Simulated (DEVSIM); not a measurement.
System: Co/Ta2O5/n-Si capacitor, at 250 K.

Layer 1 from the left is Ta2O5, thickness (nm) 9.10. Layer 2 from the left is Si, thickness (nm) 440, Nd (cm⁻³) 1.7e18.

Metal gate on the left, work function 5 eV. Fixed charge at the semiconductor interface 0 cm⁻² (in units of +e); no interface traps.

This is a model device: material constants are rounded textbook-type values typed into the input, and sizes, dopings and lifetimes were drawn at random. Values at 300 K; Nc and Nv go as T^1.5, mobilities as T to minus their exponent, the gap by Varshni's rule with the affinity fixed.

Ta2O5: gap (eV) 4.4, affinity (eV) 3.3, permittivity 24. Si: gap (eV) 1.124, affinity (eV) 4.05, permittivity 11.7, Nc (cm⁻³) 2.86e19, Nv (cm⁻³) 3.1e19, Varshni α (eV/K) 0.000473, Varshni β (K) 636.

DEVSIM, 1D Poisson equation in equilibrium, Boltzmann statistics, complete ionisation; no quantum confinement or tunnelling. Metal contacts follow the ideal Schottky-Mott rule: no Fermi-level pinning, no interface dipoles.

Task: What does the simulation give for the minimum of the low-frequency capacitance, the flat-band voltage?

Result: minimum of the low-frequency capacitance 0.344 μF/cm²; flat-band voltage 0.90 V.
